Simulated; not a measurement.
Fluorite PbF2 (high-temperature phase), relaxed (plane waves) with several semilocal functionals. Each gives its own volume and its own bulk modulus:

```tsv
level	V0 (Å³/atom)	bulk modulus (GPa)	ln V0	ln B0
LDA	16.359	87.86	2.7948	4.4757
PBEsol	17.105	76.32	2.8394	4.3349
PBE	18.010	66.54	2.8909	4.1978
```

Question: Fit a straight line to ln B0 against ln V0. What does it predict for r²SCAN, whose volume is 17.296 Å³/atom?

Answer: With x = ln V0 and y = ln B0: means 2.84170 and 4.33613; Σ(Δx Δy) = -0.01335, Σ(Δx²) = 0.004626, so the slope is -2.89. At x = 2.8505 the line gives y = 4.33613 + (-2.89) × (2.8505 − 2.84170) = 4.3107, or 74.49 GPa. The run with r²SCAN gives 77.24 GPa, +3.7 % from the line. The rows used scatter about it by up to 0.8 %, while the largest value lies 32 % above the smallest. For comparison, PBE's own equation of state has B′ = 4.8, the slope −d ln B/d ln V at a fixed functional; the two needn't agree, since functionals also differ at one volume.

Measured: 64 GPa (measured, temperature not stated, not corrected to a static lattice; as tabulated in Cadelano and Cappellini (2011), arXiv:1107.5962).

The program's density-functional and Hartree–Fock values are scalar-relativistic unless marked +SOC, with PAW data made under PBE.

The program is a quantum-chemistry and plane-wave code.
